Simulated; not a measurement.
## Several settings converged on a (001) slab of Zr2Cu (cut from a parent of space group no. 139; 6 atoms in the cell)

```yaml
crystal:
  lattice:
    - [3.21200, 0.00000, 0.00000]
    - [0.00000, 3.21200, 0.00000]
    - [0.00000, 0.00000, 22.99890]
  atoms:
    - { symbol: Zr, position: [0.00000, 0.00000, 0.30436] }
    - { symbol: Zr, position: [0.50000, 0.50000, 0.69564] }
    - { symbol: Cu, position: [0.00000, 0.00000, 0.62114] }
    - { symbol: Zr, position: [0.50000, 0.50000, 0.54665] }
    - { symbol: Zr, position: [0.00000, 0.00000, 0.45335] }
    - { symbol: Cu, position: [0.50000, 0.50000, 0.37886] }
```

Base method: PBEsol, default PAW files made with PBE (plane waves).

Base settings: basis.ecutwfc = 420 eV; kpoints.mp_grid.grid = 9 9 1; hamiltonian.xc = pbesol; hamiltonian.pseudopotentials = {kind: paw} (the program's default PAW files); scf.occupations.method = fermi_dirac; scf.occupations.width = 0.1 eV.

The count of work is k-points × plane waves × bands × iterations; it is no time. Core times come from one kind of shared machine, to one figure; runs under 30 s give none.

**The vacuum**

The mesh stays at the base's, so the ladder's end is converged at best in this setting alone.

Only quantities that move along the ladder and can be compared are tabulated.

```csv
vacuum between outermost atoms (Å),free energy less the last step's (meV/atom),largest difference of a force vector from the last step's (eV/Å),count of work / last
3.0,-353.39,1.404,0.27
4.0,-174.13,0.825,0.37
5.0,-67.46,0.380,0.36
6.0,-20.15,0.140,0.43
7.0,-4.22,0.039,0.46
8.0,-0.61,0.007,0.49
10.0,0.00,0.000,0.48
12.0,0.00,0.000,0.53
14.0,0.00,0.000,0.59
17.0,0.00,0.000,0.75
20.0,0.00,0.000,0.74
25.0,0.00,0.000,0.87
30.0,0.00,0.000,1.0
```

Smallest vacuum between outermost atoms (Å) that holds the forces within 0.005 eV/Å of the last step, with all finer ones: 10.0; the step before is off by 0.007 eV/Å.

Smallest vacuum between outermost atoms (Å) that holds the free energy within 2 meV/atom of the last step, with all finer ones: 8.0; the step before is off by 4.2 meV/atom.

**The k-point mesh**

Only quantities that move along the ladder and can be compared are tabulated.

| kpoints.mp_grid.grid | free energy less the last step's (meV/atom) | largest difference of a force vector from the last step's (eV/Å) | count of work / last | core time / last (rough) |
|---|---|---|---|---|
| 2 2 1 | -300.67 | 0.606 | 0.039 | – |
| 3 3 1 | -26.45 | 0.454 | 0.036 | – |
| 4 4 1 | -7.03 | 0.012 | 0.064 | – |
| 5 5 1 | -7.05 | 0.073 | 0.064 | – |
| 6 6 1 | -0.55 | 0.020 | 0.095 | – |
| 8 8 1 | 1.79 | 0.013 | 0.14 | – |
| 9 9 1 | 0.56 | 0.005 | 0.14 | – |
| 10 10 1 | -0.25 | 0.007 | 0.20 | – |
| 12 12 1 | -0.23 | 0.001 | 0.27 | – |
| 14 14 1 | -0.02 | 0.001 | 0.34 | – |
| 16 16 1 | 0.05 | 0.000 | 0.43 | 0.5 |
| 19 19 1 | -0.01 | 0.000 | 0.52 | 0.5 |
| 22 22 1 | 0.00 | 0.000 | 0.74 | 0.7 |
| 26 26 1 | 0.00 | 0.000 | 1.0 | 1 |

Coarsest kpoints.mp_grid.grid that holds the free energy within 5 meV/atom of the last step, with all finer ones: 6 6 1, at 0.095 of the last step's count of work; the step before is off by 7.1 meV/atom.

Coarsest kpoints.mp_grid.grid that holds the forces within 0.01 eV/Å of the last step, with all finer ones: 9 9 1, at 0.14 of the last step's count of work; the step before is off by 0.013 eV/Å.

Two neighbours can agree and both be off: 4 4 1 and 5 5 1 differ by 0.02 meV/atom in the free energy, yet lie about 7.1 meV/atom from the last step.

**The plane-wave cutoff**

The mesh stays at the base's, so the ladder's end is converged at best in this setting alone.

Only quantities that move along the ladder and can be compared are tabulated.

| basis.ecutwfc | free energy less the last step's (meV/atom) | largest difference of a force vector from the last step's (eV/Å) | count of work / last |
|---|---|---|---|
| 210 eV | 4213.05 | 0.581 | 0.16 |
| 250 eV | 928.83 | 0.115 | 0.22 |
| 295 eV | 138.52 | 0.017 | 0.24 |
| 355 eV | 5.99 | 0.004 | 0.30 |
| 420 eV | 1.01 | 0.000 | 0.35 |
| 505 eV | 0.26 | 0.000 | 0.47 |
| 630 eV | 0.08 | 0.000 | 0.65 |
| 840 eV | 0.00 | 0.000 | 1.0 |

Coarsest basis.ecutwfc that holds the forces within 0.02 eV/Å of the last step, with all finer ones: 295 eV, at 0.24 of the last step's count of work; the step before is off by 0.11 eV/Å.

Coarsest basis.ecutwfc that holds the free energy within 0.5 meV/atom of the last step, with all finer ones: 505 eV; the step before is off by 1.0 meV/atom.

On the base run: the starting cell comes from a database of computed structures (which also holds hypothetical and non-ambient phases and stackings), without a prior relaxation at this level. The slab is cut from that crystal, and its faces are unrelaxed. Its lattice was rescaled by up to half a per cent. Spin polarisation is off.

Keys are those of the program.
